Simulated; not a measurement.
Starting geometry of a relaxation of a model of amorphous Si$_{30}$N$_{41}$Sc, as a machine-learned potential (CHGNet) left it. It is a model cell: composition and starting density were chosen by hand, and all elements were melted together.

```
ScN41Si30
1.0
    9.33391     0.00000     0.00000
    0.00000     9.33391     0.00000
    0.00000     0.00000     9.33391
Si N Sc
30 41 1
Direct
  0.25177   0.83500   0.85093
  0.23114   0.14098   0.41046
  0.94540   0.13702   0.55683
  0.48541   0.20698   0.61968
  0.18234   0.27429   0.70469
  0.87044   0.82586   0.29407
  0.77180   0.38435   0.39195
  0.63099   0.80067   0.08734
  0.32683   0.43957   0.44664
  0.57379   0.76860   0.77614
  0.01068   0.17653   0.96543
  0.32784   0.53108   0.79017
  0.79848   0.67251   0.55340
  0.96561   0.06016   0.26293
  0.53058   0.35027   0.17840
  0.06950   0.35574   0.23203
  0.68815   0.95168   0.61891
  0.53295   0.54391   0.55307
  0.38455   0.65282   0.26264
  0.19183   0.87284   0.17655
  0.66308   0.08466   0.90301
  0.68696   0.13050   0.39392
  0.98684   0.83265   0.62818
  0.83412   0.61615   0.86235
  0.29362   0.30529   0.00845
  0.82299   0.28971   0.74880
  0.59007   0.42276   0.87503
  0.80861   0.54182   0.13612
  0.13200   0.59467   0.04398
  0.41810   0.00712   0.12461
  0.29865   0.14664   0.59810
  0.17629   0.21547   0.88802
  0.94283   0.59023   0.01075
  0.65346   0.27593   0.29364
  0.41423   0.20800   0.11071
  0.65573   0.43937   0.06226
  0.48046   0.36652   0.52950
  0.40267   0.41500   0.91283
  0.79778   0.24178   0.51408
  0.79492   0.00405   0.31275
  0.16529   0.41846   0.08855
  0.47409   0.79304   0.18263
  0.01099   0.89833   0.19467
  0.64222   0.95168   0.78872
  0.29645   0.99821   0.29292
  0.38466   0.63853   0.46348
  0.50801   0.57674   0.73817
  0.93048   0.75696   0.45465
  0.56891   0.06332   0.52069
  0.00026   0.25844   0.67962
  0.90383   0.68558   0.70833
  0.05537   0.09011   0.42186
  0.23951   0.44264   0.64891
  0.60053   0.99344   0.05979
  0.64657   0.77541   0.58927
  0.19626   0.32369   0.36958
  0.00740   0.19512   0.14880
  0.67971   0.71496   0.92448
  0.40602   0.83699   0.75716
  0.90461   0.44486   0.27317
  0.76478   0.45412   0.79899
  0.20609   0.68837   0.19541
  0.22026   0.65125   0.88966
  0.26522   0.93539   0.01565
  0.70813   0.53006   0.48455
  0.83882   0.16745   0.89868
  0.87176   0.98279   0.62122
  0.75946   0.71515   0.20023
  0.14847   0.87613   0.69401
  0.42252   0.47276   0.26415
  0.59608   0.23445   0.78353
  0.33642   0.87107   0.55814
```

These are PBE, scalar-relativistic without spin-orbit coupling (plane waves to 420 eV, PAW) values and carry that method's errors. Sampling: the zone centre alone; Fermi-Dirac width 0.02 eV; no spin polarisation. The cell may change its shape at fixed volume.

Cut-offs for bonds: Si-Si 2.60 Å, Si-N 2.20 Å, Si-Sc 2.93 Å, N-N 1.70 Å, N-Sc 2.65 Å, Sc-Sc 3.41 Å. Two cations that share two anions don't count as bonded, nor two that share one unless they lie closer than Si-Si 2.38 Å, Si-Sc 2.85 Å, Sc-Sc 3.32 Å.

Task: What does the relaxation do?

Result: The energy falls by 15 meV/atom in 17 steps, and the largest force component goes from 1.01 to 0.018 eV/Å. The run converged. Stress components of up to 0.7 GPa stay. Mean coordination at one set of cut-offs (metal atoms count anions alone where O, N, F or Cl are present): Si 4.07 to 4.07, N 3.07 to 3.05, Sc 4.00 to 3.00. A later run seeded with moments lost them.

Task: How do the atoms move (Å, apart from the cell's own change and a common shift)?

Result: 
```csv
atom,dx,dy,dz
N39,0.11,-0.08,-0.31
Si30,-0.08,0.21,-0.09
Si26,-0.02,-0.02,0.20
N42,0.00,-0.20,0.01
N57,0.16,-0.08,0.08
N52,0.08,-0.15,0.06
Sc72,-0.10,-0.12,0.07
N45,0.09,0.11,-0.08
N71,0.14,0.07,0.02
N35,0.00,0.07,-0.13
Si22,0.02,-0.03,-0.14
N66,0.04,-0.03,0.13
Si27,-0.01,0.12,-0.02
Si20,0.11,-0.02,0.03
N46,-0.06,-0.08,0.06
N34,-0.04,-0.03,-0.11
N49,0.08,0.06,-0.05
N40,0.04,-0.06,-0.08
N54,-0.08,-0.03,0.05
Si25,-0.03,0.09,-0.03
Si7,0.01,-0.05,-0.09
N61,0.07,0.03,0.06
N59,-0.04,-0.09,0.01
N36,-0.06,0.08,-0.02
Si11,0.05,0.00,0.08
Si19,0.02,-0.09,0.01
N32,-0.06,0.08,-0.01
Si21,-0.01,0.00,0.09
N43,0.07,-0.05,-0.04
N70,-0.06,-0.07,0.00
N53,-0.08,0.00,0.05
N50,-0.09,-0.02,0.02
Si14,0.06,-0.06,0.01
N44,-0.05,0.07,0.00
Si24,0.04,0.07,-0.01
N63,-0.01,0.03,0.08
N56,-0.05,-0.03,0.05
Si4,0.04,0.04,-0.05
Si6,0.06,-0.04,-0.02
N41,-0.03,0.04,0.05
Si5,-0.07,0.03,-0.01
Si8,-0.03,-0.02,0.06
N38,-0.05,0.00,-0.06
N31,0.02,0.07,-0.01
Si15,-0.01,0.03,-0.07
N69,-0.04,-0.01,0.06
N58,0.03,0.07,0.00
Si10,0.03,0.06,0.01
N62,0.02,0.00,0.07
Si29,-0.01,0.02,0.06
N60,-0.01,-0.01,-0.06
N47,0.03,-0.04,0.05
Si9,-0.05,-0.02,0.02
Si23,-0.05,0.03,0.01
Si1,-0.04,-0.03,0.02
Si13,0.00,-0.01,-0.05
N51,-0.02,0.04,-0.02
Si3,-0.03,-0.03,-0.02
N65,0.02,-0.04,-0.02
N67,-0.04,0.03,0.00
Si12,-0.04,0.03,0.00
Si17,-0.03,0.03,-0.02
N68,0.01,-0.02,0.02
N55,-0.03,0.00,0.01
Si18,0.03,0.00,0.01
N33,0.01,0.03,0.00
Si28,0.00,0.01,-0.03
N64,-0.01,0.02,0.00
Si2,0.02,0.01,0.01
Si16,0.00,-0.01,0.01
N37,0.00,0.00,-0.01
N48,0.01,-0.01,0.00
```
